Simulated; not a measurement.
Base system: InAs in the zinc blende structure (space group F-43m, No. 216; a = 6.1866 Å). Axes: x, y, z lie along the cube axes.

Method: DFT with PBE, PAW potentials and a 420 eV plane-wave cutoff, no SOC, earlier PAW set.

Base values:

- Shortest interatomic distance: 5.062 bohr

Perturbation: uniaxial stress, 2 GPa compression along z; all other stress components relax to zero.

**Question.** Predict the new energy relative to the base and shortest interatomic distance.

**Answer.** The energy goes up by 9.9 meV/atom; the shortest interatomic distance shrinks by 0.0195 bohr (5.062 bohr → 5.043 bohr).

Load acts through the strain it causes; cell and atoms are relaxed under it. Stability under load was not tested beyond the relaxation. The final runs are not spin-polarised.
